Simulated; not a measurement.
# MoSi2, point defects

Consider a 9-atom supercell of MoSi$_{2}$ (space group I4/mmm, No. 139; a = 3.202 Å, c = 7.819 Å) at its relaxed geometry.

One neutral defect a cell, atoms relaxed at fixed cell.

All numbers come from r2SCAN (PAW; 500 eV plane waves; no spin-orbit coupling), earlier PAW set.

| variant | pressure | largest displacement of a host atom from its site in the perfect cell |
|---|---|---|
| perfect supercell | 0.0 GPa | – |
| C started on a Mo site (on relaxing it left the site for a gap among Si atoms, so the end state is a Mo vacancy plus interstitial C) | 4.2 GPa | 0.27 Å |
| Mo interstitial (started 1.60 Å from the nearest host atom), symmetric start | 61.9 GPa | 0.78 Å |
| Si on a Mo site (antisite) | 2.9 GPa | 0.58 Å |
| Mo vacancy | -2.5 GPa | 0.94 Å |

In so small a cell the defect repeats every few ångströms: this is an ordered compound, not a dilute defect. The mesh was chosen for an insulator and is coarse for the gapless case. Defects with a symmetric start kept the site's symmetry and may sit on a saddle; the others started slightly shaken. All final runs are without spin polarisation.
